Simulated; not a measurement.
Ge on the Al site (broken-bond start) in corundum (start: the Al site; started 0.95 Å off site, one bond broken; 120-site cell, 2×2×2 Γ-centred sampling). Level of theory: PBE, PAW (plane waves to 420 eV). Total energies of the localised charge states, counted from that of charge +1, and their image corrections (point charge with alignment); the host's valence-band maximum lies at 7.358 eV on the cells' energy zero and its gap is 5.85 eV.

```
charge         moment (μB)  E − E(first) (eV)  correction (eV)
------  ------------------  -----------------  ---------------
+1      not spin-polarised              0.000            0.263
0                      1.0             11.879            0.000
−1      not spin-polarised             23.029            0.087
```

Derive the transition levels above the valence-band maximum and say which of them are thermodynamic.

A level is the Fermi energy at which two charges have equal formation energy: ε(q/q′) = [E(q′) + corr(q′) − E(q) − corr(q)] / (q − q′) − E_VBM.
ε(+1/0) = [(11.879 + 0.000) − (0.000 + 0.263)] / 1 − 7.358 = 4.26 eV
ε(0/−1) = [(23.029 + 0.087) − (11.879 + 0.000)] / 1 − 7.358 = 3.88 eV
Charge 0 lies above the lower envelope where its neighbours cross, so the level that counts is ε(+1/−1) = [(23.029 + 0.087) − (0.000 + 0.263)] / 2 − 7.358 = 4.07 eV.
Thermodynamic levels at least 0.1 eV inside the gap: (+1/−1) at 4.07 eV. They hold to tenths of an eV in this cell. Only the charges listed were compared. The geometries come from one start, and in all three charges Ge relaxed back to the Al site with six O neighbours, so these aren't levels of a broken-bond geometry. Flagged in the runs: a host whose relaxation on this sampling wasn't shown to rest, a strain field that reaches the edge of the cell.
